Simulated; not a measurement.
The reference is Pt in the fcc (Cu type) structure (space group Fm-3m, No. 225; a = 3.895 Å; relaxed with 0.1 eV smearing). Axes: x, y, z lie along the cube axes.

Computed with LDA (PAW; 420 eV plane waves; spin-orbit coupling left out).

Strains are applied to the cell and any free atomic positions relax; under biaxial strain the out-of-plane vector relaxes too.

One change was made to it. Results:

```csv
quantity,base,after
shortest interatomic distance,2.754 Å,2.686 Å
energy relative to the base (free energy F),0 meV/atom,+25 meV/atom
"pressure (mean of the normal stresses, compression positive)",0.0 GPa,7.8 GPa
```

Problem. Name the change that was made.
A) biaxial strain −0.83 %, plane normal [111], relaxed out of plane
B) biaxial strain +2.08 %, plane normal [111], relaxed out of plane
C) biaxial strain +1.67 %, plane normal [111], relaxed out of plane
D) biaxial strain −2.50 %, plane normal [111], relaxed out of plane

Solution. D, biaxial strain −2.50 %, plane normal [111], relaxed out of plane. For comparison, the energy relative to the base in the other runs: biaxial strain −0.83 %, plane normal [111], relaxed out of plane gives +2.6 meV/atom; biaxial strain +1.67 %, plane normal [111], relaxed out of plane gives +9.4 meV/atom; biaxial strain +2.08 %, plane normal [111], relaxed out of plane gives +14 meV/atom.

No phonon test of stability was made. All final runs are without spin polarisation.
